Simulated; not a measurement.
# CaMnF6 under a change: non-magnetic

The parent structure is CaMnF$_{6}$ (space group R-3, No. 148; a = 5.3593 Å, c = 14.0843 Å (hexagonal axes); ferromagnetic; a cell from a computed database, its experimental status unchecked).

It is then changed as follows: the non-magnetic state is imposed and the cell is relaxed again.

Level of theory: PBEsol+U (U_eff on d states: Mn 3.90 eV) (PAW; 420 eV plane waves; scalar-relativistic without spin-orbit coupling). k-mesh 10×10×10 (Γ-centred); smearing 0.05 eV (Fermi–Dirac), for the changed cell.

```csv
quantity,base,changed,shift
volume per atom,14.60 Å³,15.87 Å³,+1.27 Å³
lattice parameter a,5.359 Å,5.636 Å,+0.277 Å
c/a ratio,2.628,2.456,-0.172
"space group (of the atoms, moments ignored)",R-3 (No. 148),R-3 (No. 148),–
shortest interatomic distance,1.815 Å,1.807 Å,-0.0089 Å
energy relative to the base (σ→0) (to 0.01 eV only: unlike meshes or grids),0.00 eV/atom,+0.43 eV/atom,+0.43 eV/atom
band gap,3.19 eV,zero,–
```

Final structure:

```
CaMnF6
1.0
    2.81809     1.62702     4.61434
   -2.81809     1.62702     4.61434
    0.00000    -3.25405     4.61434
Ca Mn F
1 1 6
Direct
  0.50000   0.50000   0.50000
  0.00000   0.00000   0.00000
  0.83700   0.22247   0.71800
  0.16300   0.77753   0.28200
  0.71800   0.83700   0.22247
  0.28200   0.16300   0.77753
  0.22247   0.71800   0.83700
  0.77753   0.28200   0.16300
```

The magnetic state is the one reached from the starting moments; the real material's order can differ, and small cells can't hold many antiferromagnetic ones. Whether these cells are dynamically stable was not tested. Spin-polarised in the final run: base; the other runs are not. The imposed non-magnetic state has a high density of states at the Fermi level and isn't the ground state at this level: the ferromagnetic base is gapped and lower in energy. The U values are a database's picks, fitted on other projectors than the ortho-atomic ones used here.
